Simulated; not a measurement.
Density of states of B$_{6}$P (R-3m) above the conduction band minimum, the program with PBEsol, rigid bands; cell volume 121.3 Å³.

(energy from edge (eV), 10⁻³ states/eV/cell): (0.006, 63.3); (0.031, 148); (0.056, 202); (0.081, 247); (0.106, 288); (0.131, 328); (0.156, 366); (0.181, 398); (0.206, 437); (0.231, 479); (0.256, 512); (0.281, 554); (0.319, 618); (0.344, 668); (0.369, 768); (0.394, 981); (0.419, 1260); (0.444, 1370); (0.469, 1390); (0.494, 1390); (0.519, 1400); (0.544, 1420); (0.569, 1450); (0.594, 1580)

**Question.** What effective density of states at 300 K does this give (∫ g(E) exp(−E/k_BT) dE, both spins, divided by the cell's size)?

**Answer.** 2.6e19 cm⁻³, a density-of-states mass of 1.02 mₑ, valleys and band degeneracy included.

Spin-orbit coupling is left out. Geometry: cell and atoms relaxed with PBEsol.

Computed structure with no diffraction record at hand here (it may be known, metastable or hypothetical): B6P (R-3m).
